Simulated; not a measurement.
The parent structure is CsSnBr$_{3}$ in the cubic perovskite structure (space group Pm-3m, No. 221).

```yaml
crystal:
  lattice:
    - [5.76450, 0.00000, 0.00000]
    - [0.00000, 5.76450, 0.00000]
    - [0.00000, 0.00000, 5.76450]
  atoms:
    - { symbol: Cs, position: [0.00000, 0.00000, 0.00000] }
    - { symbol: Sn, position: [0.50000, 0.50000, 0.50000] }
    - { symbol: Br, position: [0.00000, 0.50000, 0.50000] }
    - { symbol: Br, position: [0.50000, 0.50000, 0.00000] }
    - { symbol: Br, position: [0.50000, 0.00000, 0.50000] }
```

Cartesian axes are those of the cell as printed.

Calculations: PBEsol, PAW, 420 eV (no spin-orbit coupling).

The change: a pure shear with ε_yz = ε_zy = 0.0389, atoms relaxed at fixed cell.

Problem. Predict the stress tensor and what it implies for the stiffness.

Solution. Stress of the strained cell less that of the base (GPa, compression positive):
```
   0.00    0.00    0.00
   0.00    0.02   -0.40
   0.00   -0.40    0.02
```

Then −Δσ/γ with γ = 2ε = 0.0778 gives secant stiffness values (nonlinear terms included at this strain): C44 ≈ 5.1 GPa.

Whether these cells are dynamically stable was not tested. Many cubic perovskites are stable only at high temperature; tilts and polar distortions were not tested.
